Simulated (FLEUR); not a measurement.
## FLEUR on Na₃Pr (I4/mmm, 4 atoms in the cell)

A self-consistent loop that failed, and attempts to fix it. Method: DFT, PBEsol, all-electron FLAPW (FLEUR), scalar-relativistic valence.

This input was run:

```xml
<?xml version="1.0" encoding="UTF-8" standalone="no"?>
<fleurInput fleurInputVersion="0.39">
   <comment>
      Na3Pr crystal                                                                                       
   </comment>
   <calculationSetup>
      <cutoffs Kmax="3.8" Gmax="13.3" GmaxXC="13.3" numbands="0"/>
      <scfLoop itmax="60" minDistance="0.00001" maxIterBroyd="15" imix="Anderson" alpha="0.05" precondParam="0.0" spinf="2.0"/>
      <coreElectrons ctail="T" frcor="F" kcrel="0" coretail_lmax="0"/>
      <xcFunctional name="PBEs" relativisticCorrections="F"/>
      <magnetism jspins="2"/>
      <soc l_soc="F" theta="0.0" phi="0.0" spav="F"/>
      <expertModes spex="0" secvar="F"/>
      <geometryOptimization l_f="T" forcealpha="1.0" forcemix="BFGS" epsdisp="0.00001" epsforce="0.00001"/>
      <ldaU l_linMix="F" mixParam="0.05" spinf="1.0"/>
   </calculationSetup>
   <cell>
      <bzIntegration valenceElectrons="40.0" mode="hist" fermiSmearingEnergy="0.00367493">
         <kPointListSelection listName="default-1"/>
         <!-- k-points included here -->
         <xi:include xmlns:xi="http://www.w3.org/2001/XInclude" href="kpts.xml"> </xi:include>
      </bzIntegration>
      <!-- symmetry operations included here -->
      <xi:include xmlns:xi="http://www.w3.org/2001/XInclude" href="sym.xml"> </xi:include>
      <bulkLattice scale="1.0">
         <bravaisMatrix>
            <row-1>   -4.8263113893491605     4.8263113893491605    10.4718114948079215</row-1>
            <row-2>    4.8263113893491605    -4.8263113893491605    10.4718114948079215</row-2>
            <row-3>    4.8263113893491605     4.8263113893491605   -10.4718114948079215</row-3>
         </bravaisMatrix>
      </bulkLattice>
   </cell>
   <atomSpecies>
      <species name="Sodium (Na)" element="Na" atomicNumber="11">
         <mtSphere radius="2.68" gridPoints="925" logIncrement="0.012"/>
         <atomicCutoffs lmax="10" lnonsphr="8"/>
         <electronConfig flipSpins="F">
            <coreConfig>(1s1/2)</coreConfig>
            <valenceConfig>(2s1/2) (2p1/2) (2p3/2) (3s1/2)</valenceConfig>
            <stateOccupation state="(3s1/2)" spinUp="0.5" spinDown="0.5"/>
         </electronConfig>
         <energyParameters s="3" p="3" d="3" f="4"/>
         <lo type="SCLO" l="0" n="2" eDeriv="0"/>
         <lo type="SCLO" l="1" n="2" eDeriv="0"/>
      </species>
      <species name="Praseodymi2.000" element="Pr" atomicNumber="59">
         <mtSphere radius="2.68" gridPoints="925" logIncrement="0.014"/>
         <atomicCutoffs lmax="10" lnonsphr="8"/>
         <electronConfig flipSpins="F">
            <coreConfig>(1s1/2) (2s1/2) (2p1/2) (2p3/2) (3s1/2) (3p1/2) (3p3/2) (4s1/2) (3d3/2) (3d5/2) (4p1/2) (4p3/2) (4d3/2) (4d5/2)</coreConfig>
            <valenceConfig>(5s1/2) (5p1/2) (5p3/2) (6s1/2) (4f5/2) (4f7/2)</valenceConfig>
            <stateOccupation state="(4f5/2)" spinUp="0.7857142857143" spinDown="0.5"/>
            <stateOccupation state="(4f7/2)" spinUp="1.7142857142857" spinDown="0.0"/>
         </electronConfig>
         <energyParameters s="6" p="6" d="5" f="4"/>
         <lo type="SCLO" l="0" n="5" eDeriv="0"/>
         <lo type="SCLO" l="1" n="5" eDeriv="0"/>
      </species>
   </atomSpecies>
   <atomGroups>
      <atomGroup species="Sodium (Na)">
         <relPos label="                   1">-1.000/4.000 1.000/4.000 1.000/2.000</relPos>
         <relPos label="                   2">1.000/4.000 -1.000/4.000 1.000/2.000</relPos>
         <force calculate="T" relaxXYZ="TTT"/>
      </atomGroup>
      <atomGroup species="Sodium (Na)">
         <relPos label="                   3">1.000/2.000 1.000/2.000 .0000000000</relPos>
         <force calculate="T" relaxXYZ="TTT"/>
      </atomGroup>
      <atomGroup species="Praseodymi2.000">
         <relPos label="                   4">.0000000000 .0000000000 .0000000000</relPos>
         <force calculate="T" relaxXYZ="TTT"/>
      </atomGroup>
   </atomGroups>
   <output dos="F" band="F" slice="F">
      <checks vchk="F" cdinf="F"/>
      <bandDOS minEnergy="-.5*Htr" maxEnergy="0.5*Htr" sigma="0.015" storeEVData="T"/>
      <vacuumDOS vacdos="F" integ="F" star="F" nstars="0" locx1="0.0" locy1="0.0" locx2="0.0" locy2="0.0" nstm="0" tworkf="0.0"/>
      <unfoldingBand unfoldBand="F" supercellX="1" supercellY="1" supercellZ="1"/>
      <plotting iplot="0" polar="F">
         <plot TwoD="T" vec1="  1.0  0.0  0.0" vec2="  0.0  1.0  0.0" vec3="  0.0  0.0  1.0" zero="  0.0  0.0  0.0" file="plot"/>
      </plotting>
      <chargeDensitySlicing numkpt="0" minEigenval="0.0" maxEigenval="0.0" nnne="0" pallst="F"/>
      <specialOutput eonly="F"/>
      <magneticCircularDichroism mcd="F" energyLo="-10.0" energyUp="0.0"/>
   </output>
  <!-- We include the file relax.xml here to enable relaxations (see documentation) -->
  <xi:include xmlns:xi="http://www.w3.org/2001/XInclude" href="relax.xml"> <xi:fallback/> </xi:include>
</fleurInput>

<!--
Command line when calling inpgen (only for documentation purposes):
inpgen -f inp.txt

Initial (original) inpgen input (only for documentation purposes):
Na3Pr crystal
&input film=f /
-2.5539740000 2.5539740000 5.5414440000
2.5539740000 -2.5539740000 5.5414440000
2.5539740000 2.5539740000 -5.5414440000
1.8897261246
1.0 1.0 1.0

4
11 0.7500000000 0.2500000000 0.5000000000 : 0.00
11 0.2500000000 0.7500000000 0.5000000000 : 0.00
11 0.5000000000 0.5000000000 0.0000000000 : 0.00
59 0.0000000000 0.0000000000 0.0000000000 : 2.00

&comp jspins=2 /
&exco xctyp='PBEs' /
&kpt div1=5 div2=5 div3=5 /
&end /
-->
```

Output (repeated stretches shortened):

```
 Iteration:     1   Distance:      27.29667134 me/bohr^3
 Iteration:     2   Distance:      21.29355959 me/bohr^3
 Iteration:     3   Distance:      68.58919392 me/bohr^3
 Iteration:     4   Distance:      24.98573224 me/bohr^3
 Iteration:     5   Distance:      21.01499616 me/bohr^3
   [... 51 lines left out ...]
 Iteration:    57   Distance:       0.00008201 me/bohr^3
 Iteration:    58   Distance:       0.00007666 me/bohr^3
 Iteration:    59   Distance:       0.00007988 me/bohr^3
 Iteration:    60   Distance:       0.00007965 me/bohr^3
 Run finished successfully
 Stop message:
   all done

[file out, last iteration]
             iter=     60
[...]
          total density-effective poten   -1.6386461177E+04
          total charge density-energy d   -2.5512086500E+02
 Updated energy parameters for spin:           1
 Updated energy parameters for spin:           2
[...]
 fermi energy and band-weighting factors:

[...]
FERMIE:
   [... lines left out ...]
          first approx. to ef    (T=0)  :   0.099331 htr   (energy of the highest occ. eigenvalue)
FERHIS:  Fermi-Energy by histogram:
          bandgap                     :   0.000002 htr
          charge neutrality (T=0)     :   0.032000    (zero if the highest occ. eigenvalue is "entirely" occupied)
     EF_NEWTON:  Adjust Fermi-Energy by Newton-Method.
 Direct bandgap for spin            1 :    9.8251163567254773E-004  Htr
 Direct bandgap for spin            2 :    6.5826565330451559E-003  Htr
 ---->    free energy=                     -9725.4500358838 htr
   [... lines left out ...]
 ***** TOTAL FORCES ON ATOMS *****
 TOTAL FORCE FOR ATOM TYPE=  1  X=  4.826   Y=  0.000   Z= -5.236
                       FX_TOT= 0.000000 FY_TOT= 0.000000 FZ_TOT= 0.000000
 TOTAL FORCE FOR ATOM TYPE=  2  X=  0.000   Y=  0.000   Z= 10.472
                       FX_TOT= 0.000000 FY_TOT= 0.000000 FZ_TOT= 0.000000
 TOTAL FORCE FOR ATOM TYPE=  3  X=  0.000   Y=  0.000   Z=  0.000
                       FX_TOT= 0.000000 FY_TOT= 0.000000 FZ_TOT= 0.000000
No new postions, force convergence required= 0.00001; max force distance= 0.00000
---->    distance of charge densities for spin  1                 it=   60:     0.000076 me/bohr**3
---->    distance of charge densities for spin  2                 it=   60:     0.000014 me/bohr**3
---->    distance of charge densities for it=   60:     0.000075 me/bohr**3
---->    distance of spin densities for it=   60:     0.000080 me/bohr**3
GENERALIZED ANDERSON MIXING: alpha=   0.05000 History-length=3
     ******* it= 60  is completed********
```

**Question.** Which changes of the SCF settings fix it?

**Answer.** One answer among several that fit: Convergence came with: itmax: 60 → 200.

```
change              ending  iterations  energy (eV/atom)  net moment (μB/atom)
---------------  ---------  ----------  ----------------  --------------------
itmax: 60 → 200  converged          68       -66160.7443                  0.82
```

The starting cell comes from a database of computed structures (which also holds hypothetical and non-ambient phases and stackings), without a prior relaxation at this level. Its lattice was rescaled by a random factor within 2.5 % of one. Spin-orbit coupling is off.
